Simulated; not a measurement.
monolayer As under uniaxial strain xx, other axes clamped: electron conductivity mass by PBE, rigid bands (plane waves, PAW, scalar-relativistic). The unloaded cell, whose axes the loads refer to:

```xyz
2
Lattice="3.6051 0.0000 0.0000 -1.8025 3.1221 0.0000 0.0000 0.0000 17.2731" Properties=species:S:1:pos:R:3 pbc="T T T"
As     1.8025     1.0407     9.3321
As     0.0000     2.0814     7.9411
```

```csv
"uniaxial strain xx, other axes clamped (%)",electron conductivity mass (mₑ)
-2,0.230
0,0.235
2,0.245
4,?
```

Question: Fit a straight line to ln(electron conductivity mass) against the load over the rows given, and predict the row at 4 %.

Answer: The means are x̄ = 0.000 % and ȳ = -1.4414; Σ(x − x̄)(y − ȳ) = 0.1264 and Σ(x − x̄)² = 8.000, so the slope is 1.58 % per % of strain, and the rows given lie within 0.67 % of the line. At 4 % the line gives 0.252 mₑ; the calculation gives 0.259 mₑ, 2.7 % from it.

Masses are for dilute carriers at 300 K, harmonic means over directions unless an axis is named. Spin-orbit coupling is left out. The structure type is held at every load. Geometry: cell and atoms relaxed with PBE.
